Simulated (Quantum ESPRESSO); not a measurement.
Output of a Quantum ESPRESSO run (abridged):

```
     G-vector sticks info
     --------------------
     sticks:   dense  smooth     PW     G-vecs:    dense   smooth      PW
     Sum        1813     913    271                51445    18149    2975

     bravais-lattice index     =            2
     lattice parameter (alat)  =      10.0874  a.u.
     unit-cell volume          =     256.6162 (a.u.)^3
     number of atoms/cell      =            3
     number of atomic types    =            2
     number of electrons       =        26.00
     number of Kohn-Sham states=           17
     kinetic-energy cutoff     =      65.0000  Ry
     charge density cutoff     =     520.0000  Ry
     scf convergence threshold =      1.0E-10
     mixing beta               =       0.7000
     number of iterations used =            8  plain     mixing
     Exchange-correlation=  SLA  PW   PBX  PBC
                           (   1   4   3   4   0   0   0)

     crystal axes: (cart. coord. in units of alat)
               a(1) = (  -0.500000   0.000000   0.500000 )
               a(2) = (   0.000000   0.500000   0.500000 )
               a(3) = (  -0.500000   0.500000   0.000000 )

     reciprocal axes: (cart. coord. in units 2 pi/alat)
               b(1) = ( -1.000000 -1.000000  1.000000 )
               b(2) = (  1.000000  1.000000  1.000000 )
               b(3) = ( -1.000000  1.000000 -1.000000 )

     ./Si.pbe-n-rrkjus_psl.1.0.0.UPF
     Pseudo is Ultrasoft + core correction, Zval =  4.0
     Using radial grid of 1141 points,  6 beta functions with:
     Q(r) pseudized with 0 coefficients

     ./ni_pbe_v1.4.uspp.F.UPF
     Pseudo is Ultrasoft + core correction, Zval = 18.0
     Using radial grid of  865 points,  6 beta functions with:
     Q(r) pseudized with 10 coefficients,  rinner =    0.980   0.980   0.980
                                                       0.980   0.980

     atomic species   valence    mass     pseudopotential
     Si                4.00    28.08500     Si( 1.00)
     Ni               18.00    58.69340     Ni( 1.00)

     48 Sym. Ops., with inversion, found

   Cartesian axes

     site n.     atom                  positions (alat units)
         1        Si     tau(   1) = (  -0.2500000   0.2500000   0.2500000  )
         2        Si     tau(   2) = (  -0.7500000   0.7500000   0.7500000  )
         3        Ni     tau(   3) = (   0.0000000   0.0000000   0.0000000  )

     number of k points=    35  Gaussian smearing, width (Ry)=  0.0100
                       cart. coord. in units 2pi/alat
        k(    1) = (   0.0000000   0.0000000   0.0000000), wk =   0.0027435
        k(    2) = (  -0.1111111   0.1111111  -0.1111111), wk =   0.0219479
        k(    3) = (  -0.2222222   0.2222222  -0.2222222), wk =   0.0219479
   [... 32 lines left out ...]

     Dense  grid:    51445 G-vectors     FFT dimensions: (  54,  54,  54)

     Smooth grid:    18149 G-vectors     FFT dimensions: (  40,  40,  40)

     Initial potential from superposition of free atoms

     starting charge      23.9989, renormalised to      26.0000

     Self-consistent Calculation

     iteration #  1     ecut=    65.00 Ry     beta= 0.70
     Davidson diagonalization with overlap
     ethr =  1.00E-02,  avg # of iterations =  6.6

     total energy              =    -330.45474163 Ry
     estimated scf accuracy    <      50.78937678 Ry

     iteration #  2     ecut=    65.00 Ry     beta= 0.70
     Davidson diagonalization with overlap
     ethr =  1.00E-02,  avg # of iterations =  3.9

     total energy              =    -363.11076588 Ry
     estimated scf accuracy    <     102.39293506 Ry

     iteration #  3     ecut=    65.00 Ry     beta= 0.70
     Davidson diagonalization with overlap
     ethr =  1.00E-02,  avg # of iterations =  3.1

     total energy              =    -365.80667346 Ry
     estimated scf accuracy    <      16.00950860 Ry

   [... 22 blocks of this kind left out ...]

     iteration # 26     ecut=    65.00 Ry     beta= 0.70
     Davidson diagonalization with overlap
     ethr =  1.77E-12,  avg # of iterations =  1.0

     total energy              =    -366.18938708 Ry
     estimated scf accuracy    <          3.1E-10 Ry

     iteration # 27     ecut=    65.00 Ry     beta= 0.70
     Davidson diagonalization with overlap
     ethr =  1.20E-12,  avg # of iterations =  1.5

     End of self-consistent calculation

          k = 0.0000 0.0000 0.0000 (  2229 PWs)   bands (ev):

   -90.9836 -51.3870 -51.3870 -51.3870  -0.3979   8.3848   8.3848   8.3848
    10.1279  10.1279  13.8389  15.6213  15.6213  15.6213  16.0491  16.0491
    16.0491

          k =-0.1111 0.1111-0.1111 (  2253 PWs)   bands (ev):

   -90.9836 -51.3871 -51.3870 -51.3870  -0.2093   8.0303   8.4445   8.4445
    10.0934  10.0934  13.2166  14.5867  14.8113  14.8113  16.8367  16.8367
    17.8594

   [... 33 blocks of this kind left out ...]

     the Fermi energy is    13.8972 ev

!    total energy              =    -366.18938708 Ry
     estimated scf accuracy    <          1.7E-11 Ry
     smearing contrib. (-TS)   =      -0.00076789 Ry
     internal energy E=F+TS    =    -366.18861918 Ry

     The total energy is F=E-TS. E is the sum of the following terms:
     one-electron contribution =    -286.80096703 Ry
     hartree contribution      =     156.94360365 Ry
     xc contribution           =     -48.17268815 Ry
     ewald contribution        =    -188.15856766 Ry

     convergence has been achieved in  27 iterations

     Forces acting on atoms (cartesian axes, Ry/au):

     atom    1 type  1   force =     0.00000000    0.00000000   -0.00000000
   [... zero for the other atoms too ...]

     Total force =     0.000000     Total SCF correction =     0.000000

          total   stress  (Ry/bohr**3)                   (kbar)     P=      106.32
   0.00072276  -0.00000000   0.00000000          106.32       -0.00        0.00
  -0.00000000   0.00072276   0.00000000           -0.00      106.32        0.00
  -0.00000000   0.00000000   0.00072276           -0.00        0.00      106.32

   JOB DONE.
```

**Question.** Reconstruct the input of this run.

**Answer.** Other spellings and defaults could give the same log, and not every line can be read from it. The input that was run (DFT, PBE, plane waves, SSSP 1.1.2 precision (PBE) pseudopotentials):

```fortran
&CONTROL
    calculation = 'scf'
    prefix = 'NiSi2'
    outdir = './tmp/'
    pseudo_dir = './'
    tprnfor = .true.
    tstress = .true.
/
&SYSTEM
    ibrav = 2
    celldm(1) = 10.0874487601
    nat = 3
    ntyp = 2
    ecutwfc = 65
    ecutrho = 520
    occupations = 'smearing'
    smearing = 'gaussian'
    degauss = 0.0099958
/
&ELECTRONS
    conv_thr = 1e-10
    mixing_beta = 0.7
/
ATOMIC_SPECIES
Si    28.0850  Si.pbe-n-rrkjus_psl.1.0.0.UPF
Ni    58.6934  ni_pbe_v1.4.uspp.F.UPF
ATOMIC_POSITIONS {alat}
Si   -0.2500000000    0.2500000000    0.2500000000
Si   -0.7500000000    0.7500000000    0.7500000000
Ni    0.0000000000    0.0000000000    0.0000000000
K_POINTS {automatic}
9 9 9  0 0 0
```

The starting cell has typed, rounded lattice constants, without a prior relaxation at this level. Its lattice was rescaled by a random factor within 2.5 % of one. Spin polarisation is off. With a pressure of about 11 GPa the cell is away from its equilibrium volume at this level.
